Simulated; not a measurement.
We consider SrZn₂As₂ (P-3m1, No. 164, 5 atoms in the cell; start mp-7770), described by HSE06+SOC (PAW).

Numerical settings: plane-wave cutoff 460 eV, 6×6×4 k mesh (along the axes of the cell as run), Fermi–Dirac smearing 0.01 eV, PAW data made under PBE.

Cell (relaxed with PBEsol):

Space group P-3m1 (No. 164); a = 4.182 Å, b = 4.182 Å, c = 7.185 Å, α = 90.00°, β = 90.00°, γ = 120.00°

```tsv
atom	site	symmetry	x	y	z
Sr	1a	-3m.	0.0000	0.0000	0.0000
Zn	2d	3m.	0.6667	0.3333	0.3708
As	2d	3m.	0.3333	0.6667	0.2703
```

Predict the band gap.


band gap: 1.11 eV (direct)

Note: cell and atoms aren't relaxed at this level (largest force component 0.09 eV/Å, pressure 2.6 GPa).

Computed values are for the static lattice.

The result took about 50 core-minutes (a rough figure).

A start named mp-… is a Materials Project structure, which need not be a measured phase.

The program is a quantum-chemistry and plane-wave code.
